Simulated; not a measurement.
# BN, response to strain

Consider BN in the wurtzite structure (space group P6_3mc, No. 186; a = 2.541 Å, c = 4.203 Å). Axes: x lies along a and z along c of the hexagonal cell.

Strains are applied to the cell and any free atomic positions relax.

Method: PBEsol, spin-orbit coupling left out.

Notes on the quantities. energy relative to the base: free energy F.

```tsv
change	energy relative to the base	shortest interatomic distance	electron mass	band gap
base	0 meV/atom	1.559 Å	0.30 mₑ along c, 0.50 mₑ across (at K)	4.96 eV
uniaxial strain ε_zz = −3.00 %	+18 meV/atom	1.531 Å	0.29 mₑ along z, 0.50 mₑ across (at K)	5.09 eV
uniaxial strain ε_zz = −2.40 %	+12 meV/atom	1.539 Å	0.30 mₑ along z, 0.52 mₑ across (at K)	5.06 eV
uniaxial strain ε_zz = −1.80 %	…	1.548 Å	0.29 mₑ along z, 0.50 mₑ across (at K)	5.03 eV
uniaxial strain ε_zz = −1.20 %	+2.8 meV/atom	1.556 Å	0.29 mₑ along z, 0.50 mₑ across (at K)	5.00 eV
uniaxial strain ε_zz = −0.60 %	+0.7 meV/atom	1.558 Å	0.30 mₑ along z, 0.50 mₑ across (at K)	4.98 eV
```

What belongs in the blank?


- uniaxial strain ε_zz = −1.80 %, energy relative to the base: +6.5 meV/atom

Masses are band curvatures over ±0.01 Å⁻¹ around the edge; their small, uneven changes from row to row are numerical scatter, not a response to strain. Stability against distortions was not tested.
